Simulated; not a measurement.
Data:

```
WS2
1.0
    1.56016     0.90076     5.83965
   -1.56016     0.90076     5.83965
    0.00000    -1.80152     5.83965
W S
1 2
Direct
  0.00064   0.00064   0.00064
  0.42357   0.42357   0.42357
  0.24449   0.24449   0.24449
```

Method: PBEsol+D3BJ with spin-orbit coupling, rigid bands (plane waves, PAW). Condition of this run: spin-orbit coupling switched on. Cell: cell and atoms relaxed with PBEsol+d3bj.

Task: What conductivity effective mass do dilute electrons have at 300 K?

Result: 0.51 (x), 0.51 (y), 0.40 (z) mₑ.

Task: What conductivity effective mass do dilute holes have at 300 K?

Result: 0.46 (x), 0.46 (y), 0.92 (z) mₑ.

Task: And the band gap?

Result: 0.55 eV at this level; semilocal functionals usually fall short of the measured gap.

Rigid bands, one relaxation time for all states, no polarons. Geometry: cell and atoms relaxed with PBEsol+D3(BJ).

WS2 (R3m) is not the form stable at room temperature and pressure; it is a metastable, high-pressure, high- or low-temperature or hypothetical form.
